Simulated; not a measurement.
**Pb_Cs (orthorhombic CsPbBr3 host)**

Level of theory: PBE, PAW (plane waves to 420 eV). A supercell of 80 sites (2×1×2 repeats of a cell of 20 atoms) was used; the energies come from a 1×2×1 shifted sampling of its zone. Site at the start: the Cs site. Energies of charged states are corrected for periodic images (point charge plus alignment at distant sites). Dielectric constants: PBE linear response of the host. Host gap at this level: 2.12 eV. Finite-size and sampling errors can reach tenths of an eV here.  Spin–orbit coupling is left out, which matters for these heavy elements. Each state is the lowest found from its start.

Charges with a result: +1, 0, −1. Others weren't obtained, and one of them could lie lower, also by skipping a charge.

```csv
charge,moment (μB),point group,largest move off a lattice site (Å),image correction with alignment (eV)
+1,not spin-polarised,Cs,0.80,0.04
0*,1.0,–,0.80,–
−1*,not spin-polarised,–,0.81,–
```

* At this level the carrier isn't localised at the defect: at charge 0 electrons occupy the conduction band; at charge −1 electrons occupy the conduction band. Such a state is shallow or no state of the defect, and this cell gives it no level.

Point groups are those of the whole cell at tolerances of 0.03 and 0.1 Å ("near" where only the looser one holds); none is given for unsettled states.

Flagged in the runs: a host whose relaxation on this sampling wasn't shown to rest, a strain field that reaches the edge of the cell.

All states together cost very roughly 120 core-minutes.
